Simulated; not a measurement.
For Ru (Fm-3m, No. 225, 1 atom in the cell; start COD 1534914; another form than the element's usual one), PBEsol (plane waves, PAW) gives:

```
Quantity                   Value
------------------  ------------
lattice constant a       3.769 Å
bulk modulus             342 GPa
cohesive energy     7.66 eV/atom
```

Problem. What does r²SCAN (plane waves, PAW) give for the same quantities?

Solution. 
- lattice constant a: 3.787 Å (grows by 0.5 %)
- bulk modulus: 333 GPa (shrinks by 2.6 %)
- cohesive energy: 6.17 eV/atom (decreases by 1.49 eV/atom)

Changes are worked out from the printed values.

Unless a cell is named, each level is at its own relaxed cell (PBEsol 13.38, r²SCAN 13.58 Å³/atom).

Caveats: the bulk modulus is −V dP/dV from two relaxed cells at ±2 % in volume (PBEsol, r²SCAN); the relaxation could not lower the start's symmetry, so the cell can be a saddle point above a distorted one (PBEsol, r²SCAN). The program's density-functional and Hartree–Fock values are scalar-relativistic unless marked +SOC, with PAW data made under PBE.
